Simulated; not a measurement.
**zinc-blende CdTe: the defect H interstitial started on a Cd–Te bond**

These are PBE, PAW (plane waves to 420 eV) values and carry that method's errors. Cell: 64 sites, 2×2×2 repeats of a cell of 8 atoms; final energies on a 2×2×2 shifted mesh. Site at the start: on the line between neighbouring Cd and Te sites (2.87 Å apart), nearer to the Te site. Finite-size correction: monopole term and site-potential alignment. Dielectric constants: PBE linear response of the host. Host gap at this level: 0.58 eV. These values are not converged in cell size to better than tenths of an eV. Levels are measured in PBE's own, too narrow, gap. Spin–orbit coupling is left out, which matters for these heavy elements. Each state is the lowest found from its start.

In at least one state atoms left their starting sites on relaxation (a large move, or an atom on the emptied site), so the name describes the start.

The name describes the start; the neighbours show where the atoms ended.

Charges with a result: +1, 0, −1. Others weren't obtained, and one of them could lie lower, also by skipping a charge.

```tsv
charge	moment (μB)	largest move off a lattice site (Å)	neighbours of the last H atom of the defect at the end (Å)	image correction with alignment (eV)
+1	not spin-polarised	0.72	Te 1.69, Cd 2.34	0.13
0†	quenched	0.67	Te 1.70, Cd 2.27	0.00
−1†	not spin-polarised	1.49	Cd 1.71, Te 2.62, Cd 3.43, Cd 3.44, Cd 3.45	0.11
```

† Not settled in this cell, so no level is given: charge 0: a level filled in part, carriers not clearly localised, level within 0.1 eV of a band edge or past it; charge −1: level within 0.1 eV of a band edge or past it.

Starting moments that weren't kept: charge 0 began with 1 μB and ended with 0.0.

No other site or start that was run ended lower by more than 0.1 eV.

Flagged in the runs: a strain field that reaches the edge of the cell.
